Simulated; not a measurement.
The parent structure is BaS in the rock salt structure (space group Fm-3m, No. 225; a = 6.4288 Å). Axes: x, y, z lie along the cube axes.

Method: Kohn–Sham DFT with the PBE functional, run with PAW and 420 eV plane waves, no SOC.

For the base:

The valence-band top at Γ comes out as 0.00, 0.00, 0.00 eV and the smallest direct gap comes out as 2.35 eV. The valley order comes out as X along ⟨100⟩ 2.23 eV; Γ 3.59 eV.

It is then changed as follows: biaxial strain −3.00 %, plane normal [001], relaxed out of plane (Cartesian); in-plane vectors clamped, the third vector and the atoms free.

**Question.** How does this affect the valence-band top at Γ?

**Answer.** The valence-band top at Γ (three highest levels, from the VBM) changes from 0.00, 0.00, 0.00 eV to 0.00, 0.00, -0.13 eV.

**Question.** What does the calculation give for the smallest direct gap after the change?

**Answer.** The smallest direct gap falls by 0.17 eV, from 2.35 eV to 2.18 eV.

**Question.** Estimate the effect on the valley order.

**Answer.** The valley order (the lowest conduction-band minima on the path, energy above the VBM, named in the base's zone) goes from X along ⟨100⟩ 2.23 eV; Γ 3.59 eV to X along [100] 2.11 eV; X along [001] 2.13 eV.

**Question.** Predict the new out-of-plane strain.

**Answer.** The out-of-plane strain amounts to +1.23 %.

Stability against distortions was not tested.
